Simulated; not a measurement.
Where the default PAW files enter, the runs use the earlier of the program's two default sets.

Crystal: CsH (Fm-3m, rock salt, not sure to be the ambient phase, 2 atoms a cell, 31.5 Å³ an atom); both levels run on this one cell.

Complex bands along the normal of (111) by the program (plane waves, PAW, no spin-orbit coupling). r2SCAN gives a gap of 2.65 eV and a slowest mid-gap decay of 0.291 1/Å.

**Question.** What does PBE give on the same cell, and what does that do to the current through 2 nm?

**Answer.** Gap 2.30 eV, κ = 0.263 1/Å. The mid-gap transmission through 2 nm changes by exp(2 × 20 × (0.291 − 0.263)) = a factor of 3.1 against r2SCAN.

The program is an electronic-structure code.
